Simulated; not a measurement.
Base system: BN in the h-BN type structure (space group P6_3/mmc, No. 194; a = 2.506 Å, c = 6.615 Å).

Calculations: plane-wave PAW DFT at the PBE-D3(BJ) level (unnamed code 420 eV), no spin-orbit coupling.

One change was made to it. Results:

The band gap falls by 0.38 eV (4.24 eV → 3.86 eV); the gap character becomes indirect, K–Γ (30 % along) → L–M (29 % along) (base: indirect, k = (0.267, 1/3, 0) in the run's primitive reciprocal basis → M); the smallest direct gap drops by 0.20 eV to 4.44 eV; the volume per atom decreases by 2.36 Å³, from 9.00 Å³ to 6.63 Å³.

Which of these changes matches the shifts?
A) P = 4.2 GPa
B) P = −1 GPa
C) P = 30 GPa

C, P = 30 GPa. For comparison, the band gap in the other runs: P = −1 GPa gives 4.31 eV; P = 4.2 GPa gives 4.09 eV.

Relaxations can't break the symmetry they start with, and stability was not tested. So far from ambient conditions the real material may have changed phase.
